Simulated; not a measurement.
Ge2Sb2Te5 (P-3m1, No. 164, 9 atoms in the cell; start mp-3534) was calculated with PBE-D4 (PAW). The run warned that an interatomic distance lies near a switch of the dispersion term, which can move the relaxed cell. The layers are in the Petrov stacking, with Ge rather than Sb next to the Te–Te van der Waals gap.

Run with plane-wave cutoff 500 eV, 12×12×4 k mesh (along the axes of the cell as run), Fermi–Dirac smearing 0.05 eV, scalar-relativistic PAW data made under PBE.

Cell (relaxed at this level):

```
Ge2Sb2Te5
1.0
    4.22528     0.00000     0.00000
   -2.11264     3.65920     0.00000
    0.00000     0.00000    17.39786
Ge Sb Te
2 2 5
Direct
  0.00000   0.00000   0.34096
  0.00000   0.00000   0.65904
  0.33333   0.66667   0.11390
  0.66667   0.33333   0.88610
  0.00000   0.00000   0.00000
  0.33333   0.66667   0.78668
  0.66667   0.33333   0.21332
  0.33333   0.66667   0.42279
  0.66667   0.33333   0.57721
```

Task: Estimate the band gap that the calculation returns.

Result: 
band gap on the k mesh: 0.01 eV (under three smearing widths, so not firm)

Note: the relaxation could not lower the start's symmetry, so the cell can be a saddle point above a distorted one.

Spin–orbit coupling is not included; with these elements it can move the gap by several tenths of an eV or more.

The computed numbers hold no vibrational or temperature effects.

Cost on a shared machine: around 13 core-minutes (rough).

A start named mp-… is a Materials Project structure, which need not be a measured phase.

The program is an electronic-structure code.
